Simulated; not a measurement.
# Response to strain in BN

Base system: BN in the zinc blende structure (space group F-43m, No. 216; a = 3.606 Å). Axes: x, y, z lie along the cube axes.

Strains are applied to the cell and any free atomic positions relax; under biaxial strain the out-of-plane vector relaxes too.

Method: PBEsol/PAW, no SOC.

Notes on the quantities. pressure: mean of the normal stresses, compression positive.

| case | gap character | volume per atom | electron mass | band gap | pressure |
|---|---|---|---|---|---|
| base | indirect, Γ → X | 5.86 Å³ | 0.89 mₑ along k, 0.29 mₑ across (at X) | 4.30 eV | -0.01 GPa |
| biaxial strain +1.78 %, plane normal [001], relaxed out of plane | indirect, Γ → M | 6.02 Å³ | 0.86 mₑ along k, 0.30 mₑ across (at M) | 3.82 eV | -9.91 GPa |
| biaxial strain +1.84 %, plane normal [001], relaxed out of plane | indirect, Γ → M | 6.03 Å³ | 0.86 mₑ along k, 0.30 mₑ across (at M) | 3.81 eV | -10.23 GPa |
| isotropic strain −2.79 % | indirect, Γ → X | 5.38 Å³ | 0.86 mₑ along k, 0.29 mₑ across (at X) | 4.38 eV | 38.19 GPa |

Masses are band curvatures over ±0.01 Å⁻¹ around the edge. Along k means along the line from Γ to the band edge. Whether these cells are dynamically stable was not tested. k-point labels follow each cell's own Brillouin zone: M of the biaxially strained cells is the cubic cell's X point along z.
